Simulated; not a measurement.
ZnS under load (space group F-43m), PBEsol, rigid bands. Condition of this run: hydrostatic pressure 15 GPa (the target of the relaxation). Band gap 2.71 eV, N_c = 2.87e18 cm⁻³ and N_v = 6.82e19 cm⁻³ at 300 K, conductivity masses of 0.227 mₑ (electrons) and 0.628 mₑ (holes). Take k_BT = 0.02585 eV.

**Question.** What thermal injection velocity √(2k_BT/πm) limits a ballistic channel?

**Answer.** 1.13e7 cm/s for electrons and 6.79e6 cm/s for holes, a ratio of √(m_h/m_e) = 1.66, for dilute carriers.

**Question.** Find the intrinsic carrier density and the intrinsic Fermi level.

**Answer.** n_i = √(N_c N_v) exp(−E_g/2k_BT) = 1.40e19 × exp(−52.41) = 2.4e-4 cm⁻³. The level lies (k_BT/2) ln(N_v/N_c) = 41 meV from mid-gap (positive towards the conduction band). Each 0.1 eV added to the gap lowers n_i by a factor of 6.9.

**Question.** A film of it is 5 nm thick. Estimate the confinement energies in an infinite well.

**Answer.** ħ²π²/(2m t²) = 0.376 eV·nm²/(m/mₑ × t²) gives 66.3 meV for electrons and 24.0 meV for holes, so the gap would widen to about 2.80 eV. Finite barriers and nonparabolic bands lower this, and with several valleys or bands the heaviest mass along the normal sets the lowest level, not this average.

Rigid bands with the computed gap; masses take one relaxation time for all states. Spin-orbit coupling is left out; where it splits the top of the valence band, N_v and the p-type Seebeck coefficient come out somewhat high without it.
